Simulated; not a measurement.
**The (31-40) surface of hcp Mg in its 1x1 cell, outermost plane spacing 0.51 Å in the ideal cut**

Computed with r2SCAN, at the PBE geometry (plane waves to 500 eV, PAW).

Set-up: 28 atoms, 10.5 Å thick at the start; mesh 7x4x1; 0.1 eV smearing; dipole correction on; single point; on the structure that PBE left under its start's symmetry; no spin, no spin-orbit, no U.

```json
{
  "surface energy (mean of both faces)": "47 meV/Å²",
  "work_function_of_the_top_face": "3.57 eV",
  "cost": "roughly 10 core-minutes"
}
```
